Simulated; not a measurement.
Convergence study of the plane-wave cutoff for Zn (P-3m1, 2 atoms in the cell)

```xyz
2
Lattice="1.3366 -2.3151 0.0000 1.3366 2.3151 0.0000 0.0000 0.0000 4.9748" Properties=species:S:1:pos:R:3 pbc="T T T"
Zn     1.3366     0.7717     1.2937
Zn     1.3366    -0.7717     3.7311
```

Method of the run: PBE (plane waves, PAW).

Base settings: basis.ecutwfc = 30.9 Ry; kpoints.mp_grid.grid = 14 14 7; hamiltonian.xc = pbe; hamiltonian.pseudopotentials = {kind: paw} (the program's default PAW files); scf.occupations.method = gaussian; scf.occupations.width = 0.0073 Ry.

The second cell is the first with its lattice scaled by 0.98.

The mesh stays at the base's, so the ladder's end is converged at best in this setting alone.

The first pressure column holds the program's estimate of the finite-basis (Pulay) stress, which hides part of the cutoff error; the other is without it.

Only quantities that move along the ladder and can be compared are tabulated.

The count of work is k-points × plane waves × bands × iterations; it is no time. 

The starting cell has typed, rounded lattice constants, without a prior relaxation at this level. Its lattice was rescaled by up to half a per cent. One atom was moved a little off its site on purpose.

Steps (basis.ecutwfc): 10.7 Ry; 12.5 Ry; 14 Ry; 15.4 Ry; 16.9 Ry; 18.4 Ry; 21.7 Ry; 24.6 Ry; 27.9 Ry; 30.9 Ry; 33.8 Ry; 37.1 Ry; 41.5 Ry; 46.3 Ry; 54 Ry; 61.7 Ry; 74.2 Ry.

**Question.** What is the coarsest basis.ecutwfc that holds the energy of the compressed cell less the first within 2 meV/atom of the last step, with all finer ones?

**Answer.** 24.6 Ry, at 0.28 of the last step's count of work; the step before is off by 6.9 meV/atom.

**Question.** What is the coarsest basis.ecutwfc that holds the forces within 0.02 eV/Å of the last step, with all finer ones?

**Answer.** 21.7 Ry, at 0.19 of the last step's count of work; the step before is off by 0.11 eV/Å.

**Question.** What is the coarsest basis.ecutwfc that holds the pressure without the Pulay estimate within 1 GPa of the last step, with all finer ones?

**Answer.** 27.9 Ry, at 0.27 of the last step's count of work; the step before is off by 2.0 GPa.

| basis.ecutwfc | free energy less the last step's (meV/atom) | energy of the compressed cell less the first (meV/atom) | pressure (GPa) | pressure without the Pulay estimate (GPa) | largest difference of a force vector from the last step's (eV/Å) | count of work / last |
|---|---|---|---|---|---|---|
| 10.7 Ry | 35347.51 | 101.39 | 15.60 | -1127.10 | 0.670 | 0.091 |
| 12.5 Ry | 16522.18 | 44.75 | 1.03 | -599.60 | 0.172 | 0.10 |
| 14 Ry | 8912.18 | -62.80 | -5.61 | -366.14 | 0.083 | 0.10 |
| 15.4 Ry | 4891.05 | 3.77 | 0.63 | -229.84 | 0.196 | 0.13 |
| 16.9 Ry | 2451.82 | 30.07 | 3.29 | -136.16 | 0.031 | 0.15 |
| 18.4 Ry | 1134.26 | 27.11 | 3.04 | -76.17 | 0.114 | 0.14 |
| 21.7 Ry | 143.20 | 13.66 | -0.21 | -15.18 | 0.012 | 0.19 |
| 24.6 Ry | 18.13 | 8.33 | -0.78 | -3.04 | 0.004 | 0.28 |
| 27.9 Ry | 3.68 | 6.97 | -1.06 | -1.22 | 0.001 | 0.27 |
| 30.9 Ry | 2.01 | 6.82 | -1.07 | -1.17 | 0.000 | 0.29 |
| 33.8 Ry | 0.85 | 6.81 | -1.07 | -1.14 | 0.000 | 0.36 |
| 37.1 Ry | 0.30 | 6.78 | -1.08 | -1.10 | 0.000 | 0.48 |
| 41.5 Ry | 0.15 | 6.77 | -1.08 | -1.08 | 0.000 | 0.56 |
| 46.3 Ry | 0.09 | 6.76 | -1.08 | -1.08 | 0.000 | 0.50 |
| 54 Ry | 0.06 | 6.76 | -1.08 | -1.08 | 0.000 | 0.61 |
| 61.7 Ry | 0.03 | 6.76 | -1.08 | -1.08 | 0.000 | 0.77 |
| 74.2 Ry | 0.00 | 6.76 | -1.08 | -1.08 | 0.000 | 1.0 |

The energy difference between the two cells stays within 1 meV/atom of the last step's from 27.9 Ry on, the total only from 33.8 Ry on: much of the error is common to both cells and cancels.

At the lowest cutoff the pressure without the Pulay estimate lies 1130 GPa under the last step's, the usual sign of Pulay stress in an incomplete plane-wave basis.

Keys are those of the program.
